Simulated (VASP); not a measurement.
SrTe: energy against volume

SrTe (rock salt, Fm-3m, 36.176 Å³/atom and stress up to 0.01 GPa in the relaxed cell, cube axes along x, y and z) under an equal strain ε along all three axes. PBEsol in VASP (plane waves, PAW), 480 eV, 8×8×8 Γ-centred mesh, Gaussian smearing 0.05 eV; ions are relaxed, or left where forces stay under 0.02 eV/Å, within the symmetry of each cell.

Here V stands for volume and E for E less E0.

| volume (Å³/atom) | E less E0 (meV/atom) | pressure (GPa) |
|---|---|---|
| 33.0165 | ? | ? |
| 34.0482 | 15.73 | 2.46 |
| 34.5720 | 8.75 | 1.78 |
| 35.1012 | 3.87 | 1.15 |
| 35.6357 | 0.98 | 0.56 |
| 36.1756 | 0.00 | 0.00 |
| 36.7210 | 0.83 | -0.51 |
| 37.2718 | 3.38 | -0.99 |
| 37.8281 | 7.57 | -1.44 |
| 38.3899 | 13.33 | -1.86 |

Taking the third-order Birch-Murnaghan form, a cubic in V^(-2/3) for E over the 9 complete rows: With u = V^(-2/3) - 0.0915, the rows have u = 0.0036928, 0.0027288, 0.0017793, 0.0008442, -0.0000769, -0.0009844, -0.0018783, -0.0027591, -0.0036270. Least squares gives E = 0.011 + 235.4·u + 1083014·u² + 1591355·u³. Residuals (row less fit): 0.001, 0.000, 0.002, -0.003, 0.001, 0.003, 0.001, -0.003, 0.002; standard error 0.003 (degrees of freedom: 5). Its minimum lies at u = -0.0001087, so V0 = (0.0913913)^(-3/2) = 36.19. There d²E/du² = 2165000 and d³E/du³ = 9548000, so B0 = (4/9) × 36.19^(-7/3) × 2165000 × 0.160218 = 35.6 GPa (the last factor turns the table's units into GPa), and B0' = 4 + (2/3) × 0.0913913 × (9548000)/2165000 = 4.3. B0' rests on the cubic coefficient alone and has a standard error well below 0.1 from these residuals.

**Question.** What does the fit predict for E at V = 33.0165, and how far is the calculated value from it?

**Answer.** u = 0.0056656, so E = 0.011 + 235.4 × 0.0056656 + 1083014 × 0.0056656² + 1591355 × 0.0056656³ = 36.398 meV/atom. The calculation gives 36.37 meV/atom, 0.028 meV/atom below the prediction (0.1 % of the range of E in the table). The row lies outside the fitted rows, so this is an extrapolation. The scatter of the fitted rows lies at the last printed digit.

Spin-orbit coupling is left out, which can shift these values for the heavy elements here. Other structures, which can take over under pressure, weren't tried. The same form fitted to the pressure column gives B0' = 4.3; series where the two differ by over 0.4 aren't shown. Rows are the converged runs of the series near zero and its far end, less any whose ions stayed unrelaxed beside relaxed ones; series whose fitted rows scatter by over a few per cent of the range, as at a crossing or softening among them, aren't shown in this form.
